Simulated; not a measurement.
# Response to strain in CdCu2GeSe4

Consider CdCu₂GeSe₄ (space group I-42m, No. 121).

```
CELL_PARAMETERS angstrom
     -2.86511     2.86511     5.51206
      2.86511    -2.86511     5.51206
      2.86511     2.86511    -5.51206
ATOMIC_POSITIONS crystal
  Ge 0.50000 0.50000 0.00000
  Cu 0.25000 0.75000 0.50000
  Cu 0.75000 0.25000 0.50000
  Se 0.40420 0.40420 0.53438
  Se 0.59580 0.13018 0.00000
  Se 0.86982 0.86982 0.46562
  Se 0.13018 0.59580 0.00000
  Cd 0.00000 0.00000 0.00000
```

Strains are applied to the cell and any free atomic positions relax.

Level of theory: PBEsol (PAW, without spin-orbit coupling).

Notes on the quantities. pressure: mean of the normal stresses, compression positive; energy relative to the base: free energy F.

```tsv
variant	pressure	energy relative to the base	shortest interatomic distance
base	0.0 GPa	0 meV/atom	2.382 Å
isotropic strain +0.75 %	-1.4 GPa	+2.3 meV/atom	2.401 Å
isotropic strain +1.50 %	-2.7 GPa	+9.0 meV/atom	2.420 Å
isotropic strain +2.25 %	-3.8 GPa	+20 meV/atom	2.439 Å
isotropic strain +3.00 %	-4.7 GPa	+34 meV/atom	2.458 Å
```

The mesh was chosen for an insulator and is coarse for the gapless case. Whether these cells are dynamically stable was not tested. The final runs are not spin-polarised.
